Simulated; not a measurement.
YN: response to strain

Base system: YN in the rock salt structure (space group Fm-3m, No. 225; a = 4.906 Å). Axes: x, y, z lie along the cube axes.

Strains are applied to the cell and any free atomic positions relax.

Level of theory: PBE, no spin-orbit coupling.

Notes on the quantities. energy relative to the base: free energy F.

```csv
case,energy relative to the base,gap character,band gap
base,0 meV/atom,–,0.21 eV
uniaxial strain ε_zz = −3.00 %,+15 meV/atom,–,zero
uniaxial strain ε_zz = −2.50 %,+10 meV/atom,–,zero
uniaxial strain ε_zz = −1.50 %,+3.5 meV/atom,"indirect, Γ → M",0.11 eV
uniaxial strain ε_zz = −1.00 %,+1.5 meV/atom,"indirect, Γ → M",0.15 eV
uniaxial strain ε_zz = −0.50 %,+0.4 meV/atom,"indirect, Γ → M",0.18 eV
uniaxial strain ε_zz = +0.50 %,+0.4 meV/atom,"indirect, Γ → X",0.21 eV
uniaxial strain ε_zz = +1.00 %,+1.4 meV/atom,"indirect, Γ → X",0.21 eV
uniaxial strain ε_zz = +2.00 %,+5.3 meV/atom,"indirect, Γ → X",0.20 eV
uniaxial strain ε_zz = +2.50 %,+8.2 meV/atom,"indirect, Γ → X",0.20 eV
```

The mesh was chosen for an insulator and is coarse for the gapless case. No phonon test of stability was made. All final runs are without spin polarisation. Gaps under 0.05 eV, about the width of the smearing, are given as zero. A zero or small gap of YN can be the functional's error rather than a property of the material. Labels are those of the standard path for the cell's own space group.
